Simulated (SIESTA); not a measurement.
## SIESTA run on SnSb (Fm-3m, 2 atoms in the cell): self-consistent single point

Computed with GGA PBEsol, numerical atomic orbitals DZP, PseudoDojo PBEsol standard norm-conserving potentials (rewritten from UPF to PSML) (SIESTA 5.4.2).

Input as run:

```
# files in the folder: Sn.psml Sb.psml (PseudoDojo PBEsol standard)
SystemName  SnSb
SystemLabel snsb

NumberOfAtoms                2
NumberOfSpecies              2
%block ChemicalSpeciesLabel
  1 50 Sn
  2 51 Sb
%endblock ChemicalSpeciesLabel
LatticeConstant              1.0 Bohr
%block LatticeVectors
     0.000000000    5.800155292    5.800155292
     5.800155292    0.000000000    5.800155292
     5.800155292    5.800155292    0.000000000
%endblock LatticeVectors
AtomicCoordinatesFormat      Ang
%block AtomicCoordinatesAndAtomicSpecies
     3.069310000    3.069310000    3.069310000  1
     0.000000000    0.000000000    0.000000000  2
%endblock AtomicCoordinatesAndAtomicSpecies

XC.functional                GGA
XC.authors                   PBEsol
PAO.BasisSize                DZP
PAO.EnergyShift              0.01 Ry
MeshCutoff                   300 Ry
%block kgrid.MonkhorstPack
   12   0   0  0.0
    0  12   0  0.0
    0   0  12  0.0
%endblock kgrid.MonkhorstPack
OccupationFunction           FD
ElectronicTemperature        100.0 meV

MaxSCFIterations             150
SCF.Mixer.Method             Pulay
SCF.Mixer.Weight             0.25
SCF.Mixer.History            6
SCF.DM.Tolerance             1.0E-05
Diag.ParallelOverK           true
WriteForces                  true
Charge.Mulliken              end
```

Log, with long lists cut:

```
reinit: Reading from file input.fdf

reinit: System Name: SnSb
reinit: System Label: snsb

coor:   Atomic-coordinates input format  =     Cartesian coordinates
coor:                                          (in Angstroms)

siesta: Atomic coordinates (Bohr) and species
siesta:      5.80016   5.80016   5.80016  1        1
siesta:      0.00000   0.00000   0.00000  2        2

siesta: System type = bulk

initatomlists: Number of atoms, orbitals, and projectors:      2    36    64

siesta: ******************** Simulation parameters ****************************
redata: Spin configuration                          = none
redata: Time-Reversal Symmetry                      = T
redata: Number of Atomic Species                    =        2
redata: Mesh Cutoff                                 =   300.0000 Ry
redata: Net charge of the system                    =     0.0000 |e|
redata: Min. number of SCF Iter                     =        0
redata: Max. number of SCF Iter                     =      150
redata: SCF convergence failure will abort job
redata: SCF mix quantity                            = Hamiltonian
redata: Mix DM or H after convergence               =   F
redata: Recompute H after scf cycle                 =   F
redata: Mix DM in first SCF step                    =   T
redata: No kicks to SCF
redata: DM Mixing Weight for Kicks                  =     0.5000
redata: Require Harris convergence for SCF          =   F
redata: Harris energy tolerance for SCF             =     0.000100 eV
redata: Require DM convergence for SCF              =   T
redata: DM tolerance for SCF                        =     0.000010
redata: Require EDM convergence for SCF             =   F
redata: EDM tolerance for SCF                       =     0.001000 eV
redata: Require H convergence for SCF               =   T
redata: Hamiltonian tolerance for SCF               =     0.001000 eV
redata: Require (free) Energy convergence for SCF   =   F
redata: (free) Energy tolerance for SCF             =     0.000100 eV
redata: Using DFT-D3 dispersion                     =   F
redata: Using Saved Data (generic)                  =   F
redata: Method of Calculation                       = Diagonalization
redata: Electronic Temperature                      =  1160.4518 K
redata: Number of TDED substeps                     =        3
redata: Dynamics option                             = Single-point calculation
redata: Save all siesta data in one NC              =   F
redata: ***********************************************************************

%block SCF.Mixers
  Pulay
%endblock SCF.Mixers

%block SCF.Mixer.Pulay
  # Mixing method
  method pulay
  variant stable

  # Mixing options
  weight 0.2500
  weight.linear 0.2500
  history 6
%endblock SCF.Mixer.Pulay

DM_history_depth set to one: no extrapolation allowed by default for geometry relaxation
Size of DM history Fstack: 1
Total number of electrons:    29.000000
Total ionic charge:    29.000000

* ProcessorY, Blocksize:    1  37

* Orbital distribution balance (max,min):    36    36

k-point displ. along   1 input, could be:     0.00    0.50
k-point displ. along   2 input, could be:     0.00    0.50
k-point displ. along   3 input, could be:     0.00    0.50
 Kpoints in:         1008 . Kpoints trimmed:          948

siesta: k-grid: Number of k-points = 948
siesta: k-points from Monkhorst-Pack grid
siesta: k-cutoff (effective) =    26.044 Ang
siesta: k-point supercell and displacements
siesta: k-grid:    12     0     0      0.000
siesta: k-grid:     0    12     0      0.000
siesta: k-grid:     0     0    12      0.000

diag: Algorithm                                     = D&C
diag: Parallel over k                               =   F
diag: Use parallel 2D distribution                  =   F
diag: Parallel block-size                           = 37
diag: Parallel distribution                         =     1 x     1
diag: Used triangular part                          = Lower
diag: Absolute tolerance                            =  0.100E-15
diag: Orthogonalization factor                      =  0.100E-05
diag: Memory factor                                 =  1.0000

superc: Internal auxiliary supercell:     5 x     5 x     5  =     125
superc: Number of atoms, orbitals, and projectors:    250   4500   8000

                        Single-point calculation

superc: Internal auxiliary supercell:     5 x     5 x     5  =     125
superc: Number of atoms, orbitals, and projectors:    250   4500   8000

outcell: Unit cell vectors (Ang):
        0.000000    3.069310    3.069310
        3.069310    0.000000    3.069310
        3.069310    3.069310    0.000000

outcell: Cell vector modules (Ang)   :    4.340660    4.340660    4.340660
outcell: Cell angles (23,13,12) (deg):     60.0000     60.0000     60.0000
outcell: Cell volume (Ang**3)        :     57.8299
new_DM -- step:     1
Initializing Density Matrix...

Attempting to read DM from file... Failed...
DM filled with atomic data:

InitMesh: MESH = 40 x 40 x 40 = 64000
InitMesh: Mesh cutoff (required, used) =   300.000   352.048 Ry

stepf: Fermi-Dirac step function

        iscf     Eharris(eV)        E_KS(eV)     FreeEng(eV)     dDmax    Ef(eV) dHmax(eV)
   scf:    1    -4609.226372    -4608.135543    -4608.166063  0.949617 -3.375796  3.223230
   scf:    2    -4608.378972    -4608.261253    -4608.292906  0.054854 -3.462220  2.033281
   scf:    3    -4608.415709    -4608.349952    -4608.383233  0.102819 -3.627270  0.190628
   scf:    4    -4608.351433    -4608.350870    -4608.383882  0.003961 -3.636795  0.026962
   scf:    5    -4608.350899    -4608.350891    -4608.383874  0.002946 -3.630579  0.028714
   scf:    6    -4608.350884    -4608.350890    -4608.383894  0.001300 -3.632024  0.002633
   scf:    7    -4608.350890    -4608.350890    -4608.383895  0.000124 -3.632168  0.000140
   scf:    8    -4608.350890    -4608.350890    -4608.383895  0.000007 -3.632182  0.000019

SCF Convergence by DM+H criterion
max |DM_out - DM_in|         :     0.0000066330
max |H_out - H_in|      (eV) :     0.0000186464
SCF cycle converged after 8 iterations

Using DM_out to compute the final energy and forces

siesta: E_KS(eV) =            -4608.3509

siesta: E_KS - E_eggbox =     -4608.3509

siesta: Atomic forces (eV/Ang):
     1   -0.000000   -0.000000   -0.000000
     2    0.000000    0.000000    0.000000
   Tot   -0.000000   -0.000000   -0.000000
   Max    0.000000
   Res    0.000000    sqrt( Sum f_i^2 / 3N )
   Max    0.000000    constrained

Stress tensor Voigt[x,y,z,yz,xz,xy] (kbar):        5.16        5.16        5.16       -0.42       -0.42       -0.42
(Free)E + p*V (eV/cell)    -4608.5703
Target enthalpy (eV/cell)    -4608.3839

siesta: Program's energy decomposition (eV):
siesta: Ebs     =      -654.352583
siesta: Eions   =      4037.042848
siesta: Ena     =       265.705100
siesta: Ekin    =      2712.043327
siesta: Enl     =     -2346.548189
siesta: Eso     =         0.000000
siesta: Edftu   =         0.000000
siesta: DEna    =         1.073219
siesta: DUscf   =         0.508602
siesta: DUext   =         0.000000
siesta: Ex      =     -1128.980207
siesta: Ec      =       -75.109895
siesta: Exc     =     -1204.090102
siesta: Eharris =     -4608.350890
siesta: Etot    =     -4608.350890
siesta: FreeEng =     -4608.383895

siesta: Stress tensor (static) (eV/Ang**3):
siesta:     0.003224   -0.000262   -0.000262
siesta:    -0.000262    0.003224   -0.000262
siesta:    -0.000262   -0.000262    0.003224

siesta: Cell volume =         57.829876 Ang**3

siesta: Pressure (static):
siesta:                Solid            Molecule  Units
siesta:          -0.00003511         -0.00003511  Ry/Bohr**3
siesta:          -0.00322367         -0.00322367  eV/Ang**3
siesta:          -5.16488589         -5.16488178  kBar

mulliken: Atomic and Orbital Populations:

Species: Sn
Atom  Qatom  Qorb
               5s      5s      5py     5pz     5px     5py     5pz     5px
               4dxy    4dyz    4dz2    4dxz    4dx2-y2 5dxy    5dyz    5dz2
               5dxz    5dx2-y2
   1 14.180   1.436   0.140   0.465   0.465   0.465   0.189   0.189   0.189
              2.010   2.010   1.991   2.010   1.991   0.051   0.051   0.238

              0.051   0.238

Species: Sb
Atom  Qatom  Qorb
               5s      5s      5py     5pz     5px     5py     5pz     5px
               4dxy    4dyz    4dz2    4dxz    4dx2-y2 5dxy    5dyz    5dz2
               5dxz    5dx2-y2
   2 14.820   1.386   0.203   0.716   0.716   0.716   0.202   0.202   0.202
              2.010   2.010   2.004   2.010   2.004   0.040   0.040   0.159

              0.040   0.159

mulliken: Qtot =       29.000

Mulliken Atomic Populations:
Atom #   charge [q] valence [e]  Species
     1    -0.179538   14.179538  Sn
     2     0.179538   14.820462  Sb
 Total    -0.000000
```

The run converged in 8 iterations.

The starting cell comes from a database of computed structures (which also holds hypothetical and non-ambient phases and stackings), without a prior relaxation at this level. Values carry the incompleteness of an atom-centred basis.
